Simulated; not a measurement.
Consider MoSi2 (space group I4/mmm, No. 139; a = 3.217 Å, c = 7.875 Å; relaxed with 0.1 eV smearing). Axes: x, y, z lie along a, b, c of the conventional cell.

Method: Kohn–Sham DFT with the PBE functional, run with PAW and 420 eV plane waves, without spin-orbit coupling, earlier PAW set.

Strains are applied to the cell and any free atomic positions relax; under biaxial strain the out-of-plane vector relaxes too.

One change was made to it. Results:

| quantity | base | after |
|---|---|---|
| pressure (mean of the normal stresses, compression positive) | 0.0 GPa | 0.1 GPa |
| energy relative to the base (free energy F) | 0 meV/atom | +3.1 meV/atom |

Q: Which change produced these results?
A. biaxial strain +0.60 %, plane normal [001], relaxed out of plane
B. tensor shear ε_yz = +0.98 %
C. biaxial strain +1.53 %, plane normal [001], relaxed out of plane
D. isotropic strain −3.12 %
E. uniaxial strain ε_xx = −1.64 %

A: B, tensor shear ε_yz = +0.98 %. For comparison, the energy relative to the base in the other runs: isotropic strain −3.12 % gives +85 meV/atom; uniaxial strain ε_xx = −1.64 % gives +4.6 meV/atom; biaxial strain +1.53 %, plane normal [001], relaxed out of plane gives +9.0 meV/atom; biaxial strain +0.60 %, plane normal [001], relaxed out of plane gives +1.4 meV/atom.

No phonon test of stability was made. The final runs are not spin-polarised.
